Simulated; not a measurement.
## Effect of biaxial strain +1.16 %, plane normal [001], relaxed out of plane on SnSe2

The reference is SnSe$_{2}$ in the CdI2 type structure (space group P-3m1, No. 164; a = 3.8258 Å, c = 6.2309 Å; layered, stacked along the Cartesian z axis). Axes: x lies along a and z along c of the hexagonal cell.

It is then changed as follows: biaxial strain +1.16 %, plane normal [001], relaxed out of plane (Cartesian); in-plane vectors clamped, the third vector and the atoms free.

All numbers come from DFT with r2SCAN+rVV10, PAW potentials and a 500 eV plane-wave cutoff, without spin-orbit coupling. Settings: 10×10×6 k-points, 0.05 eV Fermi–Dirac smearing.

| quantity | base | changed | shift |
|---|---|---|---|
| volume per atom | 26.33 Å³ | 26.66 Å³ | +0.33 Å³ |
| space group | P-3m1 (No. 164) | P-3m1 (No. 164) | – |
| band gap | 0.94 eV | 0.85 eV | -0.085 eV |
| gap character | indirect, K–Γ (71 % along) → L–M (33 % along) | indirect, K–Γ (79 % along) → L–M (33 % along) | – |
| out-of-plane strain | – | -1.06 % | – |
| ratio −ε⊥/ε∥ | – | 0.91 | – |

Final structure (turned so that z lies along the plane normal):

```
SnSe2
1.0
    3.87022     0.00000     0.00000
    1.93511     3.35171     0.00000
    0.00000     0.00000     6.16483
Sn Se
1 2
Direct
  0.00000   0.00000   0.00000
  0.33333   0.33333   0.25331
  0.66667   0.66667   0.74669
```

Cost of the whole job for the changed cell (relaxation, final SCF and bands): about 2.8 core-minutes (a rough figure).

Whether these cells are dynamically stable was not tested.
